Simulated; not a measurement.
Step 4 of the relaxation of Ga on the Zn site in crystalline InGaZnO4 (ordered Ga and Zn layers), charge +1: positions (Å) and forces (eV/Å). These are PBE, PAW (plane waves to 420 eV) values and carry that method's errors. Γ-point k-points, no spin polarisation. The relaxation began from host sites, with small random moves.

```
189
Lattice="-5.0340 8.7191 0.0000 10.0680 0.0000 0.0000 0.0000 0.0000 -26.1112" Properties=species:S:1:pos:R:3:forces:R:3 pbc="T T T"
In    -0.0010     0.0005    -0.0327    0.0045   -0.0055    0.0927
In     1.6770     0.9687   -17.4852   -0.0001    0.0046   -0.0504
In    -0.0035     1.9522    -8.7839    0.0082    0.0209   -0.0876
Ga    -0.0012     0.0002   -20.5518    0.0028   -0.0020    0.0685
Ga     1.6724     0.9676   -11.8345    0.0009   -0.0046   -0.1948
Ga     0.0001     1.9328    -3.1078   -0.0128    0.0309    0.1202
Ga     0.0013     0.0007    -5.7037    0.0033   -0.0023    0.1213
Zn     1.6802     0.9706   -23.1028   -0.0043    0.0018    0.0824
Zn    -0.0013     1.9360   -14.4090   -0.0022    0.0034   -0.1290
O      0.0008    -0.0006    -3.2029   -0.0015    0.0026   -0.0433
O     -0.0027     0.0020    -7.6018    0.0044   -0.0046   -0.0058
O     -0.0014     0.0002   -18.5753   -0.0002    0.0010    0.0149
O     -0.0010    -0.0003   -22.5487    0.0011    0.0011   -0.0655
O      1.6536     0.9562    -9.8381    0.0024    0.0072    0.1097
O      1.6776     0.9697   -13.8281   -0.0032    0.0025    0.0983
O      1.6780     0.9699   -20.5808   -0.0006   -0.0026   -0.0145
O      1.6838     0.9735   -25.1067   -0.0065   -0.0027   -0.1051
O     -0.0016     1.9258    -1.1554    0.0076    0.0028   -0.0819
O      0.0002     1.8352    -5.1796   -0.0085    0.0210   -0.0630
O     -0.0022     1.9365   -11.8428    0.0030   -0.0005    0.0693
O     -0.0009     1.9368   -16.4091   -0.0013   -0.0001    0.0773
In     3.3568     0.0016    -0.0686   -0.0084   -0.0015    0.1142
In     5.0329     0.9689   -17.4858   -0.0005    0.0016   -0.0493
In     3.3519     1.9378    -8.7877    0.0145    0.0111   -0.0826
Ga     3.3565    -0.0001   -20.5524   -0.0014   -0.0025    0.0714
Ga     5.0322     0.9692   -11.8361    0.0006   -0.0044   -0.1913
Ga     3.3507     1.9354    -3.1496   -0.0008   -0.0008    0.0994
Zn     3.3700     0.0129    -5.7276    0.0221    0.0171    0.0762
Zn     5.0326     0.9718   -23.1172    0.0000    0.0001    0.0790
Zn     3.3540     1.9375   -14.4114   -0.0020    0.0008   -0.1168
O      3.3391    -0.0155    -3.2071   -0.0151   -0.0022   -0.0634
O      3.3511    -0.0030    -7.7047   -0.0188    0.0088    0.0203
O      3.3546     0.0004   -18.5738   -0.0018   -0.0018    0.0195
O      3.3582    -0.0018   -22.5499    0.0028    0.0007   -0.0660
O      5.0320     0.9668    -9.8570   -0.0085   -0.0016    0.1180
O      5.0325     0.9747   -13.8257    0.0007    0.0025    0.1020
O      5.0330     0.9700   -20.5759   -0.0020   -0.0021   -0.0101
O      5.0326     0.9779   -25.1236    0.0019   -0.0060   -0.1000
O      3.3426     1.9301    -1.1815    0.0010    0.0073   -0.1174
O      3.3583     1.9404    -5.1379   -0.0125   -0.0164   -0.0280
O      3.3477     1.9347   -11.8293   -0.0035    0.0007    0.0704
O      3.3550     1.9380   -16.4091   -0.0018   -0.0042    0.0738
In     6.7093     0.0016    -0.0674    0.0093    0.0002    0.1093
In     8.3889     0.9692   -17.4851    0.0000   -0.0003   -0.0474
In     6.7095     1.9364    -8.7860   -0.0133    0.0152   -0.0900
Ga     6.7094    -0.0003   -20.5517   -0.0012    0.0002    0.0645
Ga     8.3918     0.9666   -11.8351   -0.0017    0.0019   -0.1958
Ga     6.7143     1.9353    -3.1515    0.0198   -0.0064    0.1121
Zn     6.6982     0.0100    -5.7246   -0.0170    0.0200    0.0663
Zn     8.3856     0.9706   -23.1010    0.0017    0.0019    0.0802
Zn     6.7112     1.9383   -14.4105    0.0019   -0.0055   -0.1219
O      6.7295    -0.0173    -3.2109    0.0045    0.0109   -0.0601
O      6.7107    -0.0024    -7.7028    0.0235   -0.0067    0.0159
O      6.7113     0.0002   -18.5738    0.0028   -0.0023    0.0198
O      6.7066    -0.0014   -22.5496    0.0020   -0.0009   -0.0681
O      8.4079     0.9564    -9.8390    0.0060    0.0055    0.1201
O      8.3876     0.9695   -13.8283    0.0012   -0.0012    0.0960
O      8.3877     0.9699   -20.5821    0.0007   -0.0009   -0.0107
O      8.3830     0.9725   -25.1054    0.0003    0.0010   -0.1071
O      6.7225     1.9293    -1.1820    0.0002    0.0056   -0.1168
O      6.7098     1.9394    -5.1406   -0.0015   -0.0125   -0.0049
O      6.7169     1.9344   -11.8289   -0.0017   -0.0019    0.0602
O      6.7108     1.9380   -16.4091    0.0017   -0.0017    0.0772
In    -1.6808     2.9071    -0.0686   -0.0022   -0.0035    0.1078
In    -0.0009     3.8757   -17.4840    0.0009   -0.0001   -0.0448
In    -1.6794     4.8450    -8.7911    0.0085    0.0037   -0.0901
Ga    -1.6788     2.9085   -20.5515   -0.0043    0.0008    0.0652
Ga    -0.0018     3.8758   -11.8419   -0.0035    0.0085   -0.1927
Ga    -1.6735     4.8452    -3.1498    0.0055    0.0229    0.1070
Zn    -1.6972     2.9122    -5.7283   -0.0062    0.0058    0.0855
Zn    -0.0012     3.8782   -23.1169    0.0007   -0.0014    0.0773
Zn    -1.6824     4.8431   -14.4069    0.0030   -0.0026   -0.1288
O     -1.6561     2.8989    -3.2053   -0.0006   -0.0072   -0.0680
O     -1.6783     2.9070    -7.7035    0.0179   -0.0235    0.0016
O     -1.6787     2.9063   -18.5734    0.0015   -0.0011    0.0186
O     -1.6795     2.9111   -22.5493    0.0008    0.0013   -0.0703
O     -0.0016     3.8769    -9.8635   -0.0007    0.0024    0.1056
O     -0.0023     3.8741   -13.8322    0.0014   -0.0052    0.0966
O     -0.0009     3.8761   -20.5761    0.0001    0.0015   -0.0089
O     -0.0003     3.8811   -25.1243   -0.0015   -0.0024   -0.0983
O     -1.6897     4.8389    -1.1774    0.0044   -0.0096   -0.1377
O     -1.6757     4.8420    -5.1458   -0.0026    0.0211   -0.0100
O     -1.6802     4.8443   -11.8493   -0.0003   -0.0008    0.0574
O     -1.6805     4.8435   -16.4077    0.0020    0.0013    0.0762
In     1.6787     2.9079    -0.0709   -0.0007   -0.0076    0.1206
In     3.3551     3.8753   -17.4861   -0.0029    0.0012   -0.0456
In     1.6737     4.8465    -8.7888   -0.0032   -0.0003   -0.0819
Ga     1.6770     2.9081   -20.5513    0.0026    0.0026    0.0615
Ga     3.3538     3.8760   -11.8358   -0.0003    0.0000   -0.1933
Ga     1.6732     4.8476    -3.1514   -0.0238    0.0124    0.1100
Zn     1.6945     2.9125    -5.7243    0.0200    0.0229    0.0613
Zn     3.3564     3.8742   -23.1175    0.0004   -0.0012    0.0769
Zn     1.6790     4.8431   -14.4064   -0.0034   -0.0023   -0.1258
O      1.6546     2.9008    -3.2071   -0.0021   -0.0115   -0.0602
O      1.6707     2.9075    -7.7028   -0.0012   -0.0213    0.0181
O      1.6767     2.9062   -18.5732   -0.0025   -0.0009    0.0185
O      1.6768     2.9104   -22.5498    0.0010    0.0026   -0.0644
O      3.3512     3.8784    -9.8557   -0.0022   -0.0051    0.1078
O      3.3595     3.8725   -13.8261   -0.0022    0.0009    0.1025
O      3.3552     3.8753   -20.5753    0.0015   -0.0020   -0.0100
O      3.3624     3.8710   -25.1249   -0.0064    0.0054   -0.0970
O      1.6881     4.8400    -1.1791    0.0052   -0.0062   -0.1323
O      1.6747     4.8465    -5.1452    0.0020   -0.0004   -0.0295
O      1.6766     4.8442   -11.8542   -0.0015    0.0003    0.0735
O      1.6789     4.8433   -16.4071   -0.0067    0.0024    0.0745
In     5.0331     2.9067    -0.1028    0.0028   -0.0026    0.1136
In     6.7107     3.8756   -17.4861    0.0019    0.0002   -0.0479
In     5.0317     4.8450    -8.7869   -0.0089   -0.0137   -0.0761
Ga     5.0329     2.9066   -20.5514   -0.0022    0.0040    0.0670
Ga     6.7107     3.8753   -11.8347    0.0017    0.0048   -0.1995
Ga     5.0324     4.8484    -3.1491    0.0297    0.0178    0.0894
Zn     5.0338     2.9073    -5.7262   -0.0033    0.0005    0.0374
Zn     6.7082     3.8744   -23.1167    0.0022   -0.0008    0.0746
Zn     5.0326     4.8453   -14.4104    0.0001    0.0003   -0.1220
O      5.0324     2.9065    -3.1590    0.0088   -0.0040   -0.0599
O      5.0314     2.9055    -7.7087   -0.0070    0.0075    0.0219
O      5.0328     2.9065   -18.5723    0.0011    0.0004    0.0123
O      5.0324     2.9068   -22.5491    0.0010    0.0016   -0.0576
O      6.7108     3.8760    -9.8555    0.0039    0.0031    0.1082
O      6.7060     3.8728   -13.8255    0.0016    0.0013    0.1055
O      6.7104     3.8751   -20.5750   -0.0007    0.0013   -0.0122
O      6.7039     3.8715   -25.1242    0.0035   -0.0033   -0.0947
O      5.0341     4.8590    -1.1817   -0.0119   -0.0060   -0.1188
O      5.0343     4.8413    -5.1381    0.0092    0.0106   -0.0291
O      5.0324     4.8515   -11.8314   -0.0008    0.0027    0.0750
O      5.0327     4.8444   -16.4090    0.0023    0.0014    0.0753
In    -3.3569     5.8109    -0.0689   -0.0017    0.0104    0.1153
In    -1.6791     6.7823   -17.4839    0.0019   -0.0038   -0.0462
In    -3.3467     7.7428    -8.7850    0.0179   -0.0010   -0.0818
Ga    -3.3555     5.8122   -20.5516   -0.0018   -0.0013    0.0666
Ga    -1.6794     6.7819   -11.8425    0.0033   -0.0059   -0.1876
Ga    -3.3596     7.7538    -3.1064    0.0300   -0.0379    0.1087
Zn    -3.3580     5.7954    -5.7260   -0.0078   -0.0276    0.0786
Zn    -1.6766     6.7803   -23.1167   -0.0017    0.0002    0.0788
Zn    -3.3592     7.7517   -14.4088    0.0000    0.0008   -0.1301
O     -3.3504     5.8364    -3.2082   -0.0039    0.0055   -0.0667
O     -3.3566     5.8162    -7.7039   -0.0130    0.0160    0.0205
O     -3.3570     5.8139   -18.5731    0.0000    0.0002    0.0141
O     -3.3538     5.8111   -22.5494    0.0017   -0.0028   -0.0681
O     -1.6791     6.7811    -9.8639   -0.0015    0.0015    0.1020
O     -1.6814     6.7825   -13.8332   -0.0027   -0.0025    0.1051
O     -1.6785     6.7816   -20.5767    0.0012    0.0016   -0.0080
O     -1.6739     6.7793   -25.1235   -0.0002    0.0010   -0.0995
O     -3.3668     7.7557    -1.1545    0.0029    0.0071   -0.0837
O     -3.4422     7.8026    -5.1844   -0.0003   -0.0097   -0.0339
O     -3.3586     7.7517   -11.8437   -0.0071   -0.0010    0.0727
O     -3.3579     7.7510   -16.4087   -0.0011    0.0022    0.0716
In    -0.0009     5.8133    -0.0967    0.0022    0.0038    0.1203
In     1.6770     6.7821   -17.4837   -0.0024   -0.0034   -0.0421
In    -0.0035     7.7495    -8.7901    0.0088   -0.0098   -0.0909
Ga    -0.0009     5.8132   -20.5518   -0.0023   -0.0009    0.0688
Ga     1.6759     6.7816   -11.8429   -0.0128    0.0008   -0.1852
Ga    -0.0005     7.7456    -3.1494    0.0005   -0.0231    0.1005
Zn    -0.0021     5.8142    -5.7366    0.0078   -0.0116    0.0529
Zn     1.6751     6.7803   -23.1156   -0.0025    0.0002    0.0765
Zn    -0.0024     7.7531   -14.4059    0.0039    0.0028   -0.1307
O     -0.0008     5.8134    -3.1645   -0.0058   -0.0041   -0.0475
O     -0.0046     5.8137    -7.7153    0.0106   -0.0006    0.0336
O     -0.0009     5.8136   -18.5717    0.0014   -0.0012    0.0154
O     -0.0014     5.8130   -22.5492    0.0028   -0.0023   -0.0637
O      1.6738     6.7816    -9.8641   -0.0025   -0.0031    0.1038
O      1.6772     6.7832   -13.8327    0.0059   -0.0009    0.0958
O      1.6767     6.7815   -20.5783   -0.0008    0.0018   -0.0018
O      1.6725     6.7796   -25.1229    0.0008   -0.0032   -0.1025
O     -0.0004     7.7636    -1.1785    0.0015   -0.0004   -0.1233
O     -0.0007     7.7482    -5.1456   -0.0067    0.0006   -0.0145
O     -0.0024     7.7514   -11.8526    0.0059   -0.0039    0.0652
O     -0.0014     7.7522   -16.4070    0.0012   -0.0007    0.0744
In     3.3554     5.8112    -0.0689    0.0031    0.0082    0.1180
In     5.0330     6.7820   -17.4858   -0.0015   -0.0018   -0.0439
In     3.3408     7.7444    -8.7853   -0.0177   -0.0148   -0.0755
Ga     3.3538     5.8122   -20.5507   -0.0010   -0.0050    0.0572
Ga     5.0323     6.7860   -11.8344    0.0033    0.0021   -0.2043
Ga     3.3605     7.7528    -3.1076   -0.0232   -0.0152    0.1182
Zn     3.3612     5.7975    -5.7240   -0.0130   -0.0402    0.0606
Zn     5.0327     6.7776   -23.1028    0.0006    0.0023    0.0851
Zn     3.3561     7.7508   -14.4094   -0.0026    0.0053   -0.1246
O      3.3507     5.8359    -3.2124   -0.0035    0.0156   -0.0420
O      3.3524     5.8188    -7.7030    0.0107    0.0051    0.0189
O      3.3547     5.8135   -18.5730    0.0000    0.0035    0.0153
O      3.3518     5.8105   -22.5495   -0.0007   -0.0006   -0.0664
O      5.0311     6.8068    -9.8390    0.0036   -0.0047    0.1151
O      5.0328     6.7813   -13.8288   -0.0022   -0.0010    0.1047
O      5.0328     6.7802   -20.5803    0.0021    0.0032   -0.0135
O      5.0332     6.7739   -25.1065   -0.0017    0.0065   -0.1053
O      3.3653     7.7566    -1.1555   -0.0029   -0.0042   -0.0845
O      3.4467     7.8016    -5.1833   -0.0246    0.0021   -0.0375
O      3.3555     7.7510   -11.8441    0.0004    0.0004    0.0735
O      3.3556     7.7509   -16.4086    0.0012    0.0033    0.0671
```

The cell's energy here lies 0.029 eV above the relaxed end, reached after 6 steps.
